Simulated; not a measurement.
**By hand: formation energy of the neutral 4 Si_i + V_Si in Si (diamond, Fd-3m)**

We look at the formation energy of the neutral 4 Si_i + V_Si in Si (diamond, Fd-3m). Reaction: 219 Si (diamond) → cell A.

A: a supercell of 216 sites of Si (diamond, Fd-3m) with one empty Si site amid 4 Si; two times Si off the lattice sites (9 Si at 2.53–2.87 Å); two times Si off the lattice sites (9 Si at 2.51–2.85 Å); the closest two of these centres are 1.5 Å apart, the farthest 2.5 Å; spin state with PBE: run without spin.

Method: PAW, neutral cells at 0 K with nuclei at rest, on structures from PBE. The program runs with its PAW set soft_1. Other levels take these structures. The lattices are those relaxed with PBE, so at other levels the solids can be strained, which adds to the spread. Larger cells are relaxed from a start prepared with the learned potential CHGNet till forces fall under 0.03 eV/Å, which some starts already meet. A dispersion term (D3(BJ), or D4 for r2SCAN) was computed beside these levels and is taken off wherever the name lacks it. Space groups of crystals are read within 0.01 Å. Both supercells were run at the Γ point alone, which is coarse for silicon: their mesh errors cancel only in part, so mesh and cell size may move the formation energy by well over 0.1 eV. Cell A has symmetry Cmm2 within 0.02 Å and got no random move, so less symmetric positions, which may lie lower, weren't tried.

Total energies of the cells in eV, at zero smearing width. They compare only within one column; the weights balance every element.

| cell | atoms | weight | PBE | PBE+D3(BJ) |
|---|---|---|---|---|
| A: Si:4 Si_i + V_Si | 219 | +1 | -139233.99142 | -139302.28238 |
| Si (diamond) | 216 | −73/72 | -137332.20760 | -137398.67748 |

PBE: (-139233.99142) − 73/72 × (-137332.20760) = 5.608 eV.

PBE+D3(BJ): (-139302.28238) − 73/72 × (-137398.67748) = 4.710 eV.
